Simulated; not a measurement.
A set of related cells and their size of the site moment on Ni.

Cell A: Ni (fcc, Fm-3m), 1 atom in the cell; spin state with PBE: net moment 0.6 μB a cell, k-point mesh 30×30×30 on the run's own vectors.
```
CELL_PARAMETERS angstrom
      0.00000     1.76031     1.76031
      1.76031     0.00000     1.76031
      1.76031     1.76031     0.00000
ATOMIC_POSITIONS crystal
  Ni 0.00000 0.00000 0.00000
```

Cell B: Ni (diamond, Fd-3m), 2 atoms in the cell; this is a structure built by hand that this text hasn't matched to a measured one; spin state with PBE: parallel moments, net moment 1.6 μB a cell, k-point mesh 20×20×20 on the run's own vectors.
```
CELL_PARAMETERS angstrom
      0.00000     2.55233     2.55233
      2.55233     0.00000     2.55233
      2.55233     2.55233     0.00000
ATOMIC_POSITIONS crystal
  Ni 0.75000 0.75000 0.75000
  Ni 0.50000 0.50000 0.50000
```

Computed with an electronic-structure code (plane waves, PAW), the program's default PAW set, cutoff 420 eV, 500 eV for r2SCAN. The structures are at rest with PBE; other levels are single points on them. HSE06 runs on coarser k-point meshes. Some cells are metallic or hold partly filled levels, where a hybrid on a coarse mesh is less sure. Neutral cells; Fermi-Dirac smearing of at most 0.10 eV in the solids, energies taken to zero width. The lattices are those relaxed with PBE, so at other levels the solids can be strained, which adds to the spread. No search over spin orders was made beyond those shown. A dispersion term ran beside these levels; it doesn't touch the electrons. Spin density integrated in a sphere around each atom; mean over the atoms, with the range where they differ.

Values (μB):

```json
[
 {"system": "A", "PBE": "0.67", "r2SCAN": "0.81", "HSE06": "1.02"},
 {"system": "B", "PBE": "0.83", "r2SCAN": "0.94", "HSE06": "1.09"}
]
```

With PBE the value of B exceeds that of A by 0.16 μB. With r2SCAN the value of B exceeds that of A by 0.13 μB. With HSE06 the value of B exceeds that of A by 0.07 μB.

The program is a code for electronic structure.
